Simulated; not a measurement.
Base system: RbBr in the rock salt structure (space group Fm-3m, No. 225; a = 7.018 Å). Axes: x, y, z lie along the cube axes.

Level of theory: PBE, PAW, cutoff 420 eV, without spin-orbit coupling.

It is then changed as follows: the cell is stretched by 2.50 % along z with no lateral relaxation, atoms relaxed at fixed cell.

Question: Predict the stress tensor and what it implies for the stiffness.

Answer: Stress of the strained cell less that of the base (GPa, compression positive):
```
  -0.10    0.00    0.00
   0.00   -0.10    0.00
   0.00    0.00   -0.56
```

Then −Δσ_ii/ε with ε = 0.0250 gives secant stiffness values (nonlinear terms included at this strain): C33 ≈ 22 GPa.

No phonon test of stability was made.
